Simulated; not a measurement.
# Thermal expansion of AlP in the zinc blende structure

Method: the quasi-harmonic free energy, LDA; phonon mesh 5×5×5, k mesh 10×10×10. Dynamical quadrupoles are not included, which affects long acoustic waves in this non-centrosymmetric crystal. The pressure is 5 GPa. The structure is held there; whether it is the stable one at that pressure was not tested.

```csv
T (K),α_L (10⁻⁶/K),C_P (J/mol/K),bulk modulus B_T (GPa),γ
100,-1.5,16.5,108,-0.69
200,0.1,32.4,107,0.02
300,1.3,40.3,106,0.23
400,1.9,44.1,105,0.31
500,2.2,46.1,104,0.35
600,2.4,47.2,103,0.37
700,2.6,47.9,102,0.38
800,2.7,48.4,101,0.39
900,2.8,48.8,99.5,0.40
1000,2.9,49.0,98.4,0.41
```

```
Quantity                                         Result
---------------------------------------  --------------
conventional lattice constants at 300 K     a = 5.351 Å
entropy at 300 K                         41.7 J/(mol K)
adiabatic bulk modulus at 300 K                 106 GPa
bulk modulus without vibrations                 110 GPa
zero-point volume expansion                      0.42 %
```

Zero-point expansion is included. Terms beyond the volume dependence of harmonic modes are not.

No phase change or melting is allowed for: the numbers belong to this structure as given.
